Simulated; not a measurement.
A structure of Ni, three planes-slab on fcc Pt, six planes-slab (a run towards one local minimum of the spacing) (layers strained to one cell; started ferromagnetic) off equilibrium:

```yaml
crystal:
  lattice:
    - [2.72452, 0.00000, 0.00000]
    - [-1.36226, 2.35950, 0.00000]
    - [0.00000, 0.00000, 35.59900]
  atoms:
    - { symbol: Pt, position: [0.33333, 0.66667, 0.25282] }
    - { symbol: Pt, position: [0.66667, 0.33333, 0.31658] }
    - { symbol: Pt, position: [0.00000, 0.00000, 0.38034] }
    - { symbol: Pt, position: [0.33333, 0.66667, 0.44410] }
    - { symbol: Pt, position: [0.66667, 0.33333, 0.50787] }
    - { symbol: Pt, position: [0.00000, 0.00000, 0.57163] }
    - { symbol: Ni, position: [0.33333, 0.66667, 0.63483], spin: 0.7 }
    - { symbol: Ni, position: [0.00000, 0.00000, 0.69101], spin: 0.7 }
    - { symbol: Ni, position: [0.66667, 0.33333, 0.74720], spin: 0.7 }
```

All values below come from PBE+D3(BJ) (plane waves to 420 eV, PAW). Spin–orbit coupling is left out; the geometry lies near a switch of the D3 term's coordination numbers. Its k-point mesh 18×18×1, Fermi–Dirac width 0.05 eV. A dipole correction is on.

What forces act on the atoms (eV/Å, in the order given)?


| atom | Fx | Fy | Fz |
|---|---|---|---|
| Pt1 | 0.000 | 0.000 | -0.647 |
| Pt2 | 0.000 | 0.000 | 0.288 |
| Pt3 | 0.000 | 0.000 | 0.020 |
| Pt4 | 0.000 | 0.000 | -0.069 |
| Pt5 | 0.000 | 0.000 | -0.130 |
| Pt6 | 0.000 | 0.000 | 1.334 |
| Ni7 | 0.000 | 0.000 | -0.155 |
| Ni8 | 0.000 | 0.000 | 0.074 |
| Ni9 | 0.000 | 0.000 | -0.715 |
